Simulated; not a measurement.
Consider the strain energy of Cu, cell A over cell B. The value is E(A) − E(B), in meV per atom.

A: Cu (fcc, Fm-3m), 1 atom in the cell, strained: lattice held at the given values; spin state with PBE: run without spin, k-point mesh 24×24×24 on the run's own vectors.
```xyz
1
Lattice="2.3517 0.0000 0.0000 1.1758 2.0366 0.0000 1.1758 0.6789 1.9202" Properties=species:S:1:pos:R:3 pbc="T T T"
Cu     0.0000     0.0000     0.0000
```

B: Cu (fcc, Fm-3m), 1 atom in the cell, strained: lattice held at the given values; spin state with PBE: run without spin, k-point mesh 22×22×22 on the run's own vectors.
```
Cu
1.0
    2.55619     0.00000     0.00000
    1.27810     2.21373     0.00000
    1.27810     0.73791     2.08712
Cu
1
Cartesian
  0.00000   0.00000   0.00000
```

All numbers come from an electronic-structure code, plane waves with PAW, the program's default PAW set, cutoff 420 eV, 500 eV for r2SCAN. The structures are at rest with PBE, within the held lattices; other levels are single points on them. Neutral cells; Fermi-Dirac smearing of at most 0.10 eV in the solids, energies taken to zero width. The lattices are those relaxed with PBE or held as stated, so at other levels the solids can be strained, which adds to the spread. A dispersion term (D3(BJ), or D4 for r2SCAN) was computed beside these levels and is taken off wherever the name lacks it. Static lattices, no vibrational contributions. No phonons were computed, so the higher form may be unstable once its symmetry is let go.

Q: Estimate the value that PBE returns for this input.

A: 472 meV/atom for A less B, so Cu (fcc, Fm-3m) (B) lies lower.

Q: How does the value move with the functional?

A: 
```tsv
Method	value (meV/atom)	less PBE
r2SCAN	341	-131
```

The levels span 131 meV/atom, from r2SCAN (341) to PBE (472).
